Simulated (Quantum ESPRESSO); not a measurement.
Quantum ESPRESSO run on anatase TiO2 with one Ti atom displaced (which lowers the symmetry to Imm2; 6 atoms in the cell): relaxation of the atoms.

Method of the run: LDA (PZ), GBRV 1.5 ultrasoft (LDA) pseudopotentials (plane waves; Quantum ESPRESSO).

Input:

```fortran
&control
   calculation = 'relax',
   prefix = 'TiO2',
   outdir = './out',
   pseudo_dir = './',
   forc_conv_thr = 3.9e-05,
/
&system
   ibrav = 11,
   celldm(1) = 7.1168522045,
   celldm(2) = 1.000000000000,
   celldm(3) = 2.512548870495,
   nat = 6,
   ntyp = 2,
   ecutwfc = 50,
   ecutrho = 400,
   occupations = 'smearing',
   smearing = 'fd',
   degauss = 0.00147,
/
&electrons
   conv_thr = 1.0d-10,
/
&ions
/
ATOMIC_SPECIES
Ti    47.8670  ti_lda_v1.4.uspp.F.UPF
O     15.9990  o_lda_v1.2.uspp.F.UPF
ATOMIC_POSITIONS alat
Ti    0.0000000000   -0.5000000000    0.6679661423
Ti    0.0000000000    0.0000000000    0.0000000000
O     0.0000000000   -0.5000000000    0.1055270526
O     0.0000000000    0.0000000000    1.9899387054
O     0.0000000000    0.0000000000    0.5226101651
O     0.0000000000   -0.5000000000    1.1507473827
K_POINTS automatic
4 4 4  0 0 0
```

Output (repeated stretches shortened):

```
     Self-consistent Calculation

     iteration #  1     ecut=    50.00 Ry     beta= 0.70

     negative rho (up, down):  3.029E-03 0.000E+00

     total energy              =    -367.76537464 Ry
     estimated scf accuracy    <       1.13504071 Ry

     iteration #  2     ecut=    50.00 Ry     beta= 0.70

     negative rho (up, down):  1.101E-03 0.000E+00

     total energy              =    -365.15254695 Ry
     estimated scf accuracy    <      23.25559181 Ry

     iteration #  3     ecut=    50.00 Ry     beta= 0.70

     negative rho (up, down):  1.146E-03 0.000E+00

     total energy              =    -368.44592991 Ry
     estimated scf accuracy    <       0.33256064 Ry

   [... 11 blocks of this kind left out ...]

     iteration # 15     ecut=    50.00 Ry     beta= 0.70

     negative rho (up, down):  1.488E-03 0.000E+00

     total energy              =    -368.41745186 Ry
     estimated scf accuracy    <          1.6E-09 Ry

     iteration # 16     ecut=    50.00 Ry     beta= 0.70

     negative rho (up, down):  1.488E-03 0.000E+00
     End of self-consistent calculation

     the Fermi energy is     8.5289 ev

!    total energy              =    -368.41745186 Ry
     estimated scf accuracy    <          7.7E-11 Ry
     smearing contrib. (-TS)   =      -0.00000000 Ry
     internal energy E=F+TS    =    -368.41745186 Ry

     convergence has been achieved in  16 iterations

     negative rho (up, down):  1.488E-03 0.000E+00

     Forces acting on atoms (cartesian axes, Ry/au):

     atom    1 type  1   force =     0.00000000    0.00000000   -0.11392208
     atom    2 type  1   force =     0.00000000    0.00000000    0.05148931
     atom    3 type  2   force =     0.00000000    0.00000000   -0.00450391
     atom    4 type  2   force =     0.00000000    0.00000000    0.01164919
     atom    5 type  2   force =     0.00000000    0.00000000    0.01524076
   [... lines left out ...]
     Total force =     0.132746     Total SCF correction =     0.000025
     the Fermi energy is     8.5231 ev
!    total energy              =    -368.43264495 Ry
     Total force =     0.000032     Total SCF correction =     0.000001
     bfgs converged in  10 scf cycles and   9 bfgs steps
     Final energy             =    -368.4326449528 Ry
   [... lines left out ...]
Ti              -0.0000000000       -0.0000000000        0.0066352922
O                0.0000000000       -0.5000000000        0.1117837265
O                0.0000000000        0.0000000000        1.9962003177
O                0.0000000000        0.0000000000        0.5296259563
O                0.0000000000       -0.5000000000        1.1577613860
End final coordinates

   JOB DONE.
```

The run converged. 

Summary of the result:
- Free energy E − TS: -5012.7815 eV
- Top of the valence band (on the code's own zero): 7.11 eV
- Gap on the k-point mesh: 2.09 eV
- Relaxation steps: 9

The starting cell has typed, rounded lattice constants, without a prior relaxation at this level. Its lattice was rescaled by up to half a per cent. For this run, on top of that: one atom moved by 0.15 angstrom. The cell was held fixed, and the atoms relaxed back to the anatase arrangement, so the gap is that of anatase.

Cost on one core of a shared machine: roughly 10 min.
